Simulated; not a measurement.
RhSi (space group P2_13, No. 198; a cell from a computed database, its experimental status unchecked)

RhSi is taken in the cubic space group P2₁3 (No. 198), Pearson symbol cP8. Lattice parameters: a = 4.7182 Å, b = 4.7182 Å, c = 4.7182 Å, α = 90.00°, β = 90.00°, γ = 90.00°. Si on 4a is coordinated by 7 Rh at 2.497–2.549 Å. Rh on 4a has 7 Si at 2.497–2.549 Å and 6 Rh at 2.912 Å. (Neighbours: up to the widest gap in distance over summed covalent radii, below 1.35, at either atom; cation-cation and far metal-metal contacts left out.)

Level of theory: PBE, spin-orbit coupling left out, earlier PAW set. Settings: 10×10×10 k-points, 0.05 eV Fermi–Dirac smearing.

| Quantity | Value |
|---|---|
| Volume per atom | 13.13 Å³ |
| Density | 8.28 g/cm³ |
| Band gap | zero |
| Total energy | -3520.162 eV/atom (σ→0; compares only within this code and set-up) |

Whether these cells are dynamically stable was not tested. All final runs are without spin polarisation.
